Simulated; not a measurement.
Start of a relaxation of fcc Cu (1 1 1) on zinc-blende BP (1 1 1) (film strained to the substrate, started from cuts of the bulks and a machine-learned relaxation; slabs B20P20 and Cu35, which can lie off the formulas), prepared with a machine-learned potential:

```yaml
crystal:
  lattice:
    - [6.43241, 0.00000, 0.00016]
    - [-3.21621, 5.57063, 0.00017]
    - [-0.66945, 1.16165, 24.12454]
  atoms:
    - { symbol: B, position: [0.89763, 0.78193, 0.04296] }
    - { symbol: B, position: [0.89768, 0.27869, 0.04247] }
    - { symbol: B, position: [0.40191, 0.78022, 0.04043] }
    - { symbol: B, position: [0.39527, 0.27759, 0.03900] }
    - { symbol: B, position: [0.56035, 0.09064, 0.15192] }
    - { symbol: B, position: [0.56122, 0.59049, 0.15218] }
    - { symbol: B, position: [0.06319, 0.09189, 0.15351] }
    - { symbol: B, position: [0.06296, 0.59121, 0.15255] }
    - { symbol: B, position: [0.22866, 0.40313, 0.26017] }
    - { symbol: B, position: [0.22840, 0.90190, 0.26006] }
    - { symbol: B, position: [0.72804, 0.40271, 0.25947] }
    - { symbol: B, position: [0.72724, 0.90185, 0.25957] }
    - { symbol: B, position: [0.89555, 0.71291, 0.36864] }
    - { symbol: B, position: [0.89484, 0.21229, 0.36866] }
    - { symbol: B, position: [0.39527, 0.71243, 0.36868] }
    - { symbol: B, position: [0.39545, 0.21233, 0.36905] }
    - { symbol: B, position: [0.56371, 0.02211, 0.47617] }
    - { symbol: B, position: [0.56391, 0.52542, 0.47573] }
    - { symbol: B, position: [0.06004, 0.02171, 0.47611] }
    - { symbol: B, position: [0.06214, 0.52195, 0.47660] }
    - { symbol: P, position: [0.06422, 0.10800, 0.06886] }
    - { symbol: P, position: [0.06445, 0.60683, 0.06820] }
    - { symbol: P, position: [0.56486, 0.10657, 0.06723] }
    - { symbol: P, position: [0.56456, 0.60830, 0.06765] }
    - { symbol: P, position: [0.72809, 0.41853, 0.17783] }
    - { symbol: P, position: [0.72739, 0.91900, 0.17804] }
    - { symbol: P, position: [0.22925, 0.41991, 0.17860] }
    - { symbol: P, position: [0.22873, 0.91859, 0.17845] }
    - { symbol: P, position: [0.39493, 0.73001, 0.28722] }
    - { symbol: P, position: [0.39501, 0.23002, 0.28739] }
    - { symbol: P, position: [0.89444, 0.73003, 0.28705] }
    - { symbol: P, position: [0.89428, 0.22967, 0.28702] }
    - { symbol: P, position: [0.06185, 0.04014, 0.39611] }
    - { symbol: P, position: [0.06207, 0.53966, 0.39632] }
    - { symbol: P, position: [0.56200, 0.03954, 0.39619] }
    - { symbol: P, position: [0.56230, 0.54029, 0.39590] }
    - { symbol: P, position: [0.73127, 0.34458, 0.50621] }
    - { symbol: P, position: [0.72966, 0.85048, 0.50396] }
    - { symbol: P, position: [0.23534, 0.35582, 0.50610] }
    - { symbol: P, position: [0.22279, 0.84725, 0.50583] }
    - { symbol: Cu, position: [0.30836, 0.51066, 0.59898] }
    - { symbol: Cu, position: [0.02601, 0.66061, 0.59796] }
    - { symbol: Cu, position: [0.73683, 0.80144, 0.60020] }
    - { symbol: Cu, position: [0.44912, 0.94108, 0.59612] }
    - { symbol: Cu, position: [0.16554, 0.08857, 0.59560] }
    - { symbol: Cu, position: [0.87815, 0.22926, 0.59605] }
    - { symbol: Cu, position: [0.59829, 0.37317, 0.59700] }
    - { symbol: Cu, position: [0.40410, 0.11386, 0.68721] }
    - { symbol: Cu, position: [0.11739, 0.25504, 0.68849] }
    - { symbol: Cu, position: [0.83353, 0.39962, 0.68792] }
    - { symbol: Cu, position: [0.54707, 0.54111, 0.68925] }
    - { symbol: Cu, position: [0.26226, 0.68502, 0.68880] }
    - { symbol: Cu, position: [0.97644, 0.82822, 0.68897] }
    - { symbol: Cu, position: [0.68957, 0.97089, 0.68890] }
    - { symbol: Cu, position: [0.49954, 0.71292, 0.77977] }
    - { symbol: Cu, position: [0.21487, 0.85680, 0.77948] }
    - { symbol: Cu, position: [0.92868, 0.99860, 0.78034] }
    - { symbol: Cu, position: [0.64290, 0.14187, 0.77899] }
    - { symbol: Cu, position: [0.35625, 0.28371, 0.77952] }
    - { symbol: Cu, position: [0.07056, 0.42704, 0.77897] }
    - { symbol: Cu, position: [0.78541, 0.57039, 0.77881] }
    - { symbol: Cu, position: [0.59519, 0.31335, 0.86948] }
    - { symbol: Cu, position: [0.30717, 0.45613, 0.86967] }
    - { symbol: Cu, position: [0.02263, 0.59970, 0.86899] }
    - { symbol: Cu, position: [0.73639, 0.74154, 0.86989] }
    - { symbol: Cu, position: [0.45335, 0.88670, 0.87065] }
    - { symbol: Cu, position: [0.16803, 0.02832, 0.87218] }
    - { symbol: Cu, position: [0.88116, 0.16902, 0.87115] }
    - { symbol: Cu, position: [0.68647, 0.91144, 0.96509] }
    - { symbol: Cu, position: [0.40377, 0.05812, 0.96622] }
    - { symbol: Cu, position: [0.11765, 0.20129, 0.96534] }
    - { symbol: Cu, position: [0.83423, 0.34398, 0.95904] }
    - { symbol: Cu, position: [0.54163, 0.48219, 0.95882] }
    - { symbol: Cu, position: [0.26139, 0.63533, 0.95895] }
    - { symbol: Cu, position: [0.97000, 0.77147, 0.95940] }
```

The numbers are results of PBE (plane waves to 420 eV, PAW), not measurements. No spin–orbit coupling; the runs are not spin-polarised. Its k-point mesh 5×5×1, Fermi–Dirac width 0.05 eV.

Held fixed: cell quantities a, b, gamma; free forces relaxed under 0.04 eV/Å.

Question: What does it relax into, and how much energy is released?

Answer: The energy falls by 0.262 eV, and the end has space group P1.

```yaml
crystal:
  lattice:
    - [6.43222, -0.00010, 0.05049]
    - [-3.21620, 5.57064, -0.00239]
    - [-0.48067, 1.25954, 24.09353]
  atoms:
    - { symbol: B, position: [0.91756, 0.79004, 0.04287] }
    - { symbol: B, position: [0.92295, 0.28882, 0.04180] }
    - { symbol: B, position: [0.42044, 0.78973, 0.04108] }
    - { symbol: B, position: [0.41499, 0.28391, 0.04160] }
    - { symbol: B, position: [0.57754, 0.09501, 0.15096] }
    - { symbol: B, position: [0.57644, 0.59403, 0.15098] }
    - { symbol: B, position: [0.07708, 0.09511, 0.15246] }
    - { symbol: B, position: [0.07812, 0.59566, 0.15085] }
    - { symbol: B, position: [0.23542, 0.40233, 0.26019] }
    - { symbol: B, position: [0.23586, 0.90183, 0.26008] }
    - { symbol: B, position: [0.73568, 0.40217, 0.25983] }
    - { symbol: B, position: [0.73475, 0.90145, 0.26016] }
    - { symbol: B, position: [0.89390, 0.70930, 0.36903] }
    - { symbol: B, position: [0.89316, 0.20912, 0.36903] }
    - { symbol: B, position: [0.39332, 0.70873, 0.36919] }
    - { symbol: B, position: [0.39374, 0.20923, 0.36882] }
    - { symbol: B, position: [0.55071, 0.01453, 0.47805] }
    - { symbol: B, position: [0.55330, 0.51624, 0.47798] }
    - { symbol: B, position: [0.05293, 0.01876, 0.47802] }
    - { symbol: B, position: [0.05104, 0.51490, 0.47847] }
    - { symbol: P, position: [0.08297, 0.11387, 0.07056] }
    - { symbol: P, position: [0.08455, 0.61644, 0.06784] }
    - { symbol: P, position: [0.58511, 0.11558, 0.06804] }
    - { symbol: P, position: [0.58185, 0.61346, 0.06809] }
    - { symbol: P, position: [0.74226, 0.42194, 0.17781] }
    - { symbol: P, position: [0.74075, 0.92085, 0.17825] }
    - { symbol: P, position: [0.24200, 0.42251, 0.17843] }
    - { symbol: P, position: [0.24247, 0.92165, 0.17823] }
    - { symbol: P, position: [0.39973, 0.72843, 0.28751] }
    - { symbol: P, position: [0.40025, 0.22888, 0.28711] }
    - { symbol: P, position: [0.90023, 0.72872, 0.28721] }
    - { symbol: P, position: [0.89974, 0.22872, 0.28723] }
    - { symbol: P, position: [0.05852, 0.03664, 0.39614] }
    - { symbol: P, position: [0.05792, 0.53564, 0.39649] }
    - { symbol: P, position: [0.55744, 0.03552, 0.39621] }
    - { symbol: P, position: [0.55855, 0.53558, 0.39623] }
    - { symbol: P, position: [0.71567, 0.34005, 0.50643] }
    - { symbol: P, position: [0.71731, 0.84276, 0.50571] }
    - { symbol: P, position: [0.21938, 0.34528, 0.50669] }
    - { symbol: P, position: [0.21387, 0.84242, 0.50622] }
    - { symbol: Cu, position: [0.31302, 0.51068, 0.59940] }
    - { symbol: Cu, position: [0.03576, 0.67096, 0.59899] }
    - { symbol: Cu, position: [0.73929, 0.80525, 0.60057] }
    - { symbol: Cu, position: [0.45349, 0.94438, 0.59282] }
    - { symbol: Cu, position: [0.17351, 0.09706, 0.59529] }
    - { symbol: Cu, position: [0.88392, 0.23407, 0.59995] }
    - { symbol: Cu, position: [0.61029, 0.37604, 0.59798] }
    - { symbol: Cu, position: [0.40502, 0.11660, 0.68678] }
    - { symbol: Cu, position: [0.11753, 0.25759, 0.68873] }
    - { symbol: Cu, position: [0.83583, 0.40502, 0.68923] }
    - { symbol: Cu, position: [0.54788, 0.54373, 0.68835] }
    - { symbol: Cu, position: [0.26358, 0.68757, 0.68790] }
    - { symbol: Cu, position: [0.97667, 0.83322, 0.68801] }
    - { symbol: Cu, position: [0.68793, 0.97438, 0.68895] }
    - { symbol: Cu, position: [0.49290, 0.71373, 0.77915] }
    - { symbol: Cu, position: [0.20859, 0.85713, 0.77806] }
    - { symbol: Cu, position: [0.92182, 0.99905, 0.77907] }
    - { symbol: Cu, position: [0.63601, 0.14253, 0.77956] }
    - { symbol: Cu, position: [0.35069, 0.28563, 0.77851] }
    - { symbol: Cu, position: [0.06526, 0.42745, 0.77902] }
    - { symbol: Cu, position: [0.77926, 0.57143, 0.77831] }
    - { symbol: Cu, position: [0.58275, 0.31171, 0.86912] }
    - { symbol: Cu, position: [0.29418, 0.45344, 0.87031] }
    - { symbol: Cu, position: [0.01083, 0.59793, 0.86779] }
    - { symbol: Cu, position: [0.72227, 0.73837, 0.86857] }
    - { symbol: Cu, position: [0.43826, 0.88326, 0.87120] }
    - { symbol: Cu, position: [0.15488, 0.02764, 0.86916] }
    - { symbol: Cu, position: [0.86796, 0.16571, 0.87018] }
    - { symbol: Cu, position: [0.66583, 0.90293, 0.96186] }
    - { symbol: Cu, position: [0.38653, 0.05360, 0.96370] }
    - { symbol: Cu, position: [0.09662, 0.19213, 0.96844] }
    - { symbol: Cu, position: [0.82080, 0.33811, 0.95723] }
    - { symbol: Cu, position: [0.52524, 0.47365, 0.95927] }
    - { symbol: Cu, position: [0.24324, 0.62785, 0.96127] }
    - { symbol: Cu, position: [0.95375, 0.76940, 0.95573] }
```
